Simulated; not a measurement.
For InF3 (R-3c, No. 167; structure not from a measured cell), PBE-D3(BJ) (plane waves, PAW) gives:

- lattice constant a = 5.340 Å
- c axis length = 14.720 Å

Problem. What does r²SCAN+rVV10 (plane waves, PAW) give for the same quantities?

Solution. 
- lattice constant a: 5.128 Å (falls by 4.0 %)
- lattice parameter c: 14.720 Å (stays essentially unchanged)

Changes are worked out from the printed values.

Unless a cell is named, each level is at its own relaxed cell (PBE-D3(BJ) 15.15, r²SCAN+rVV10 13.97 Å³/atom).

Caveats: the relaxation could not lower the start's symmetry, so the cell can be a saddle point above a distorted one (PBE-D3(BJ), r²SCAN+rVV10). The program's density-functional and Hartree–Fock values are scalar-relativistic unless marked +SOC, with PAW data made under PBE.
